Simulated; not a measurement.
The structure below was relaxed with plane-wave PAW DFT at the r2SCAN level (unnamed code 500 eV), without spin-orbit coupling, earlier PAW set.

```yaml
crystal:
  lattice:
    - [-1.87343, 2.68963, 5.80613]
    - [1.87343, -2.68963, 5.80613]
    - [1.87343, 2.68963, -5.80613]
  atoms:
    - { symbol: Se, position: [0.32981, 0.32981, 0.00000] }
    - { symbol: O, position: [0.00000, 0.00000, 0.00000] }
    - { symbol: Se, position: [0.67019, 0.67019, 0.00000] }
    - { symbol: Cd, position: [0.86817, 0.36817, 0.50000] }
    - { symbol: Cd, position: [0.50000, 0.00000, 0.50000] }
    - { symbol: Cd, position: [0.13183, 0.63183, 0.50000] }
```

Problem. Find the space group and the Wyckoff positions.

Solution. Space group Immm (No. 71); a = 3.7469 Å, b = 5.3793 Å, c = 11.6123 Å, α = 90.00°, β = 90.00°, γ = 90.00°

```csv
atom,site,symmetry,x,y,z
Se,4i,mm2,0.0000,0.0000,0.3298
O,2a,mmm,0.0000,0.0000,0.0000
Cd,4j,mm2,0.5000,0.0000,0.1318
Cd,2d,mmm,0.0000,0.5000,0.0000
```

These are small ordered cells, not random alloys; other orderings at the same x differ. Stability against distortions was not tested. The final runs are not spin-polarised. The cell was made from CdO by this change: x(Se) = 0.667, 6 atoms, Immm.
